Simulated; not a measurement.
# Effective masses and thermopower of BeTe under load (space group R3m)

Here is the system:

```yaml
crystal:
  lattice:
    - [0.01857, 2.81694, 2.81694]
    - [2.81694, 0.01857, 2.81694]
    - [2.81694, 2.81694, 0.01857]
  atoms:
    - { symbol: Be, position: [0.99959, 0.99959, 0.99959] }
    - { symbol: Te, position: [0.75041, 0.75041, 0.75041] }
```

Computed with PBEsol with spin-orbit coupling, rigid bands (plane waves, PAW). Condition of this run: uniaxial stress along [111] of -1 GPa (compression positive) (the target of the relaxation). Cell: cell and atoms relaxed with PBEsol, then loaded as said.

| Item | Result |
|---|---|
| band gap | 1.52 eV |
| electron conductivity mass (300 K, dilute) | 0.36 mₑ |
| hole conductivity mass (300 K, dilute) | 0.38 mₑ |
| effective density of states N_c (300 K) | 2.4e19 cm⁻³ |
| effective density of states N_v (300 K) | 6.7e18 cm⁻³ |
| density-of-states mass, electrons | 0.96 mₑ |
| density-of-states mass, holes | 0.42 mₑ |
| Seebeck coefficient, n-type 1e19 cm⁻³, 300 K | -291 μV/K |
| best n-type power factor at 300 K for τ = 10 fs (along a cubic axis x, y or z, not along [111]; densities from 1e16 to 1e21 cm⁻³ tried, whether or not they can be reached) | 10.5 μW/(cm·K²) at 1e20 cm⁻³ |
| Seebeck coefficient, p-type 1e19 cm⁻³, 300 K | 226 μV/K |
| best p-type power factor at 300 K for τ = 10 fs (along a cubic axis x, y or z, not along [111]; densities from 1e16 to 1e21 cm⁻³ tried, whether or not they can be reached) | 5.2 μW/(cm·K²) at 1e20 cm⁻³ |

Rigid bands; masses and Seebeck coefficients take one relaxation time τ for all states and one kind of carrier; polarons and phonon drag are left out.
